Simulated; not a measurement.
Input and output of a self-consistent single point for LaMg (Pmm2, 4 atoms in the cell) (unnamed code).

Computed with PBEsol, default PAW files made with PBE (plane waves; the unnamed code).

```
CELL_PARAMETERS angstrom
      5.63232     0.00000     0.00000
      0.00000     3.81286     0.00000
      0.00000     0.00000     5.80638
ATOMIC_POSITIONS crystal
  La 0.75000 0.00000 0.80171
  La 0.25000 0.00000 0.20690
  Mg 0.25000 0.50000 0.69324
  Mg 0.75000 0.50000 0.30676
```

Reference input (self-consistent single point, DFT, PBEsol, plane waves, default PAW files made with PBE): basis.ecutwfc = 420 eV; kpoints.mp_grid.grid = 6 9 6; hamiltonian.xc = pbesol; hamiltonian.pseudopotentials = {kind: paw} (the program's default PAW files); scf.occupations.method = fermi_dirac; scf.occupations.width = 0.1 eV. This run's input differs from it in these lines:

Unnamed-code input:
```diff
@@ -14,3 +14,3 @@
   mp_grid:
-    grid: [6, 9, 6]
+    grid: [10, 15, 10]
 hamiltonian:
@@ -22,3 +22,3 @@
     method: fermi_dirac
-    width: 0.1 eV
+    width: 1.0 eV
 output:
```

Output, abridged:

```
SCF iter   1: F=—  HF=-16155.986697 eV  |F-HF|=—  |Δ(HF+E_count)|=         —  Δρ=8.70e-2  dr2=1.28e1  ethr=1.77e-3  ⟨swp⟩=12.0  Hψ=148488  notcnv=0
all-band conjugate gradients solve this SCF's bands
automatic band count: the SCF goes on with 69 bands, as 45 were too few: the levels above may hold too much charge
preconditioner: auto → Kerker (q_TF=auto, 2.276 Å⁻¹)
SCF iter   2: F=—  HF=-16154.919819 eV  |F-HF|=—  |Δ(HF+E_count)|=    1.07e0  Δρ=5.06e-2  dr2=4.63e0  ethr=1.77e-3  ⟨swp⟩=1.0  Hψ=23042  notcnv=0
   [... lines left out ...]
SCF iter   6: F=—  HF=-16154.150711 eV  |F-HF|=—  |Δ(HF+E_count)|=   1.22e-4  Δρ=8.61e-5  dr2=9.90e-6  ethr=1.24e-6  ⟨swp⟩=1.0  Hψ=19883  notcnv=0
SCF iter   7: F=—  HF=-16154.150721 eV  |F-HF|=—  |Δ(HF+E_count)|=   1.01e-5  Δρ=2.14e-5  dr2=5.30e-7  ethr=2.36e-8  ⟨swp⟩=2.9  Hψ=26325  notcnv=0
SCF iter   8: F=—  HF=-16154.150721 eV  |F-HF|=—  |Δ(HF+E_count)|=   9.76e-8  Δρ=1.03e-5  dr2=1.62e-7  ethr=2.38e-10  ⟨swp⟩=7.9  Hψ=82200  notcnv=0
SCF iter   9: F=-16154.150721 eV  HF=-16154.150721 eV  |F-HF|=3.56e-9  |Δ(HF+E_count)|=   3.16e-8  Δρ=1.77e-6  dr2=4.75e-9  ethr=2.38e-10  ⟨swp⟩=4.0  Hψ=41045  notcnv=0
SCF 1 converged in 9 iterations: F = -16154.150721 eV  dr2 = 4.75e-9
Free energy (F): -16154.150721 eV
Internal energy: -16140.913417 eV  (E = F + TS)
E sigma→0 (E₀):  -16147.532069 eV
Entropy (-TS):   -13.237304 eV (-3309.326 meV/atom)
Fermi energy:    8.208628 eV
--- Forces (eV/Å), atoms counted from 1 ---
  atom   1  La    -0.00000000     0.00000000    -0.17618978
  atom   2  La     0.00000000     0.00000000     0.04312980
  atom   3  Mg     0.00000000     0.00000000    -0.01310057
  atom   4  Mg     0.00000000     0.00000000     0.14615759
--- Stress (GPa, compression-positive) ---
        4.533601      -0.000000       0.000000
       -0.000000       4.013759      -0.000000
        0.000000      -0.000000       4.358347
  P = ⅓ Tr σ = 4.3019 GPa (43.019 kbar)
  The stress holds the Pulay correction. Without it, at fixed plane waves, as pw.x and ABINIT print it: P = 4.2991 GPa
```

The run converged in 9 iterations. Against the reference run the free energy goes down by 1.78 eV/atom, the pressure goes from -1.65 to 4.30 GPa and the largest force goes from 0.198 to 0.176 eV/Å.

The starting cell comes from a database of computed structures (which also holds hypothetical and non-ambient phases and stackings), without a prior relaxation at this level. Its lattice was rescaled by up to half a per cent. One atom was moved a little off its site on purpose. The pressure of about 4 GPa comes with the very wide smearing of 1.0 eV, which excites many electrons, and is no measure of how far the cell is from its ground-state equilibrium volume: at 0.1 eV the same cell has -1.65 GPa. The lower free energy likewise comes from the entropy term (-TS), not from a more stable ground state. The unnamed code's pressure includes its estimate of the finite-basis (Pulay) stress.

Cost on one core of a shared machine: roughly 2 min.
